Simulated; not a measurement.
Subject: the surface energy of the Cu(100) slab, the mean of its two faces. Reaction: 5 Cu (fcc) → cell A.

Cell A: a slab of Cu (fcc, Fm-3m) cut along (100), 5 atoms, square cell of 2.57 Å (6.6 Å²), symmetry P4/mmm, 7.2 Å thick under 16 Å of vacuum, in-plane vectors held at the crystal's; planes from bottom to top: Cu × 5; all atoms within 0.5 Å of the crystal's sites, so no reconstruction; spin state with PBE: run without spin, k-point mesh 18×18×1.
```
CELL_PARAMETERS angstrom
      2.56607     0.00000     0.00000
      0.00000     2.56607     0.00000
      0.00000     0.00000    23.25795
ATOMIC_POSITIONS crystal
  Cu 0.00000 0.00000 0.34627
  Cu 0.50000 0.50000 0.42167
  Cu 0.00000 0.00000 0.50000
  Cu 0.50000 0.50000 0.57833
  Cu 0.00000 0.00000 0.65373
```

Reference: Cu (fcc, Fm-3m), 1 atom in the cell, a perfect crystal on lattice vectors that match the other cells'; spin state with PBE: run without spin, k-point mesh 18×18×25 on the run's own vectors.

Plane-wave PAW calculations with the program, its PAW set soft_1, cutoff 420 eV. The structures are at rest with PBE, within the held lattices. Neutral cells; Fermi-Dirac smearing of at most 0.10 eV in the solids, energies taken to zero width. A dispersion term (D3(BJ), or D4 for r2SCAN) was computed beside these levels and is taken off wherever the name lacks it. No zero-point or thermal terms. Cells are local rest points, mostly with their start's symmetry. No correction for cell size.

Q: What value does PBE give?

A: 1.48 J/m², for 5 Cu (fcc) → cell A.
